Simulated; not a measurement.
zinc blende GaP, (111) cell, strained to InP (held in plane at the lattice of InP): strain +8.24 and +8.24 % in plane, -2.85 % along the normal after relaxing.

```xyz
6
Lattice="4.2144 0.0000 0.0000 -2.1072 3.6497 0.0000 0.0000 0.0000 9.2650" Properties=species:S:1:pos:R:3 pbc="T T T"
Ga     0.0000     0.0000    -0.0348
P      0.0000     0.0000     2.3510
Ga     0.0000     2.4332     3.0536
P      0.0000     2.4332     5.4394
Ga     2.1072     1.2166     6.1419
P      2.1072     1.2166     8.5277
```

Levels used, each named beside its values: PBE (plane waves to 420 eV, PAW); r2SCAN (plane waves to 500 eV, PAW); PBE with spin-orbit coupling (plane waves to 420 eV, PAW); HSE06 (plane waves to 420 eV, PAW); HSE06 with spin-orbit coupling (plane waves to 420 eV, PAW). Geometries and values that name no level are of the first. Values not marked SOC have no spin–orbit coupling; PBE gaps are too small against experiment. Its k-point mesh 9×9×4, Fermi–Dirac width 0.01 eV. HSE06 ran on meshes of its own (6×6×2); its edges and gaps are taken over the mesh and over extra points off it, mostly where PBE has its edges.

All levels ran on one geometry.

```
level       mesh  gap (eV)  valence edge over the mean potential (eV)  conduction edge (eV)
---------  -----  --------  -----------------------------------------  --------------------
PBE        9×9×4      0.22                                       2.44                  2.66
r2SCAN     9×9×4      0.45                                       2.28                  2.73
HSE06      6×6×2       ___                                        ___                   ___
PBE+SOC    9×9×4      0.21                                       2.46                  2.66
HSE06+SOC  6×6×2       ___                                        ___                   ___
```

Question: Complete the blanks.

Answer: 
- HSE06, gap (eV): 0.87
- HSE06, valence edge over the mean potential (eV): 2.05
- HSE06, conduction edge (eV): 2.93
- HSE06+SOC, gap (eV): 0.86
- HSE06+SOC, valence edge over the mean potential (eV): 2.07
- HSE06+SOC, conduction edge (eV): 2.92
